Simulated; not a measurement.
Data:

```yaml
crystal:
  lattice:
    - [3.95051, 0.00000, 0.00000]
    - [0.00000, 3.95051, 0.00000]
    - [0.00000, 0.00000, 4.14707]
  atoms:
    - { symbol: Ti, position: [0.50000, 0.50000, 0.45454] }
    - { symbol: Ba, position: [0.00000, 0.00000, 0.93593] }
    - { symbol: O, position: [0.50000, 0.50000, 0.89297] }
    - { symbol: O, position: [0.50000, 0.00000, 0.41128] }
    - { symbol: O, position: [0.00000, 0.50000, 0.41128] }
```

No spin polarisation.

Level of theory: r2SCAN, no spin-orbit coupling, earlier PAW set. k-mesh 8×8×8 (Γ-centred); smearing 0.05 eV (Fermi–Dirac).

### Question
Predict the pressure (mean of the normal stresses, compression positive).

### Answer
1.08 GPa.

### Question
What space group does the calculation give?

### Answer
P4mm (No. 99).

### Question
Estimate the band gap.

### Answer
2.25 eV.

The cells carry an imposed strain or load. Whether these cells are dynamically stable was not tested. All final runs are without spin polarisation. The cell was made from BaTiO$_{3}$ (space group P4mm, No. 99) by this change: biaxial strain −0.56 %, plane normal [001], relaxed out of plane.
